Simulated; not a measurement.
**What biaxial strain +0.50 %, plane normal [001], relaxed out of plane does to SnSe2**

Start from SnSe2 in the CdI2 type structure (space group P-3m1, No. 164; a = 3.794 Å, c = 5.744 Å; layered, stacked along the Cartesian z axis). Axes: x lies along a and z along c of the hexagonal cell.

One thing is altered: tensile biaxial strain of 0.50 % in the plane normal to [001], as in epitaxy on a mismatched substrate; the out-of-plane cell vector and the atoms relax.

Computed with PBEsol-D3(BJ)/PAW, scalar-relativistic without spin-orbit coupling. Settings: 10×10×6 k-points, 0.05 eV Fermi–Dirac smearing.

| quantity | base | changed | shift |
|---|---|---|---|
| volume per atom | 23.86 Å³ | 23.92 Å³ | +0.06 Å³ |
| shortest interatomic distance | 2.704 Å | 2.709 Å | +0.005 Å |
| pressure (mean of the normal stresses, compression positive) | 0.0 GPa | -0.3 GPa | -0.3 GPa |
| band gap | zero | zero | – |
| out-of-plane strain (rough) | – | -0.74 % | – |
| mean in-plane stress (compression positive) (rough) | – | -0.5 GPa | – |

Final structure (turned so that z lies along the plane normal):

```
SnSe2
1.0
    3.81261     0.00000     0.00000
    1.90631     3.30182     0.00000
    0.00000     0.00000     5.70128
Sn Se
1 2
Direct
  0.00000   0.00000   0.00000
  0.33333   0.33333   0.27701
  0.66667   0.66667   0.72299
```

Cost of the whole job for the changed cell (relaxation, final SCF and bands): around 40 core-seconds (rough).

The mesh was chosen for an insulator and is coarse for the gapless case. Without a gap, meshes like the base's 10×10×6 leave anisotropic stresses uncertain by several tenths of a GPa, and small strain energies with them. Whether these cells are dynamically stable was not tested. All final runs are without spin polarisation. Gaps under 0.05 eV, about the width of the smearing, are given as zero. The zero or small gap of SnSe2 can change with the level of theory.
